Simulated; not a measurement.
LaOF (P4/nmm, No. 129, 6 atoms in the cell; start mp-7100) was calculated with PBEsol (PAW).

Settings: plane-wave cutoff 500 eV, 10×10×8 k mesh (along the axes of the cell as run), Fermi–Dirac smearing 0.05 eV, scalar-relativistic PAW data made under PBE.

Cell (relaxed at this level):

```yaml
crystal:
  lattice:
    - [4.04019, 0.00000, 0.00000]
    - [0.00000, 4.04019, 0.00000]
    - [0.00000, 0.00000, 5.77806]
  atoms:
    - { symbol: La, position: [0.50000, 0.00000, 0.71609] }
    - { symbol: La, position: [0.00000, 0.50000, 0.28391] }
    - { symbol: O, position: [0.00000, 0.00000, 0.50000] }
    - { symbol: O, position: [0.50000, 0.50000, 0.50000] }
    - { symbol: F, position: [0.50000, 0.50000, 0.00000] }
    - { symbol: F, position: [0.00000, 0.00000, 0.00000] }
```

### Question
Predict the band gap.

### Answer

- band gap = 4.61 eV (on the SCF k mesh)

Note: the relaxation could not lower the start's symmetry, so the cell can be a saddle point above a distorted one.

Spin–orbit coupling is not included.

Static lattice: no zero-point or thermal effects.

Computing time: roughly 100 core-seconds.

A start named mp-… is a Materials Project structure, which need not be a measured phase.
